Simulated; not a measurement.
**Zn, response to strain**

Base system: Zn in the hcp (Mg type) structure (space group P6_3/mmc, No. 194; a = 2.613 Å, c = 4.781 Å; relaxed with 0.1 eV smearing). Axes: x lies along a and z along c of the hexagonal cell.

Strains are applied to the cell and any free atomic positions relax; under biaxial strain the out-of-plane vector relaxes too.

All numbers come from an electronic-structure code, PBEsol, PAW, cutoff 420 eV, spin-orbit coupling left out.

Candidates:
(a) biaxial strain +1.50 %, plane normal [001], relaxed out of plane
(b) biaxial strain +2.50 %, plane normal [001], relaxed out of plane
(c) biaxial strain −1.50 %, plane normal [001], relaxed out of plane
(d) biaxial strain −3.00 %, plane normal [001], relaxed out of plane
(e) biaxial strain −2.50 %, plane normal [001], relaxed out of plane

**Question.** Order them by out-of-plane strain, highest first.

**Answer.** (d) biaxial strain −3.00 %, plane normal [001], relaxed out of plane (+5.70 %), (e) biaxial strain −2.50 %, plane normal [001], relaxed out of plane (+4.53 %), (c) biaxial strain −1.50 %, plane normal [001], relaxed out of plane (+1.97 %), (a) biaxial strain +1.50 %, plane normal [001], relaxed out of plane (-1.88 %), (b) biaxial strain +2.50 %, plane normal [001], relaxed out of plane (-4.87 %)

The sizes of these strains are rough, as the shape of the Zn cell depends strongly on k-mesh and smearing: the unstrained cell relaxes to c = 4.781 Å with a 25×25×13 mesh and 0.1 eV smearing, but to 4.657 Å with 20×20×10 and 0.05 eV. The strained cells used 25×25×12 and 0.1 eV.

No phonon test of stability was made.
